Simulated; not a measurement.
**KCl: band gap against strain**

KCl (rock salt, Fm-3m, 32.484 Å³/atom at rest) under an equal strain ε in the (001) plane with the normal axis free, as in a coherent film. PBE in a plane-wave DFT program (PAW, default set), 420 eV, 9×9×9 Γ-centred mesh, Fermi-Dirac smearing 0.05 eV; ions are relaxed within the symmetry of each cell. Gaps are the smallest over the k-mesh and a band path, without spin-orbit coupling; in all rows the valence edge lies at Γ and the conduction edge at Γ.

Here s stands for strain and Eg for gap.

| strain (%) | gap (eV) |
|---|---|
| 0.00 | 5.047 |
| 0.50 | 5.018 |
| 1.00 | 4.989 |
| 1.50 | 4.961 |
| 3.00 | ? |

Taking a straight line for Eg over the 4 complete rows: Means: s 0.75000, Eg 5.0038. About the means, the sum of products is -0.071750 and the sum of squares of s is 1.2500; the slope is their ratio. Least squares gives Eg = 5.0468 - 0.05740·s. Residuals (row less fit): 0.0002, -0.0001, -0.0004, 0.0003; standard error 0.0004 (degrees of freedom: 2). Over these rows the gap moves by -5.7 ± 0.03 eV per unit strain.

Question: Predict the withheld Eg at s = 3.00 from the fit, and compare with the calculation.

Answer: Eg = 5.0468 - 0.05740 × 3.0 = 4.8746 eV. The calculation gives 4.879 eV, 0.0044 eV above the prediction (2.6 % of the range of Eg over the table's rows, the withheld one included). The row lies outside the fitted rows, so this is an extrapolation. The fitted rows scatter only by rounding.

One order more, fitted to all 7 runs of the series, follows each within 0.001, so the miss is the next term of a smooth law. Rows are the converged runs of the series near zero and its far end; series whose fitted rows scatter by over a few per cent of the range, as at a crossing or softening among them, aren't shown in this form. Most that stay on the fit to the last digits aren't either.
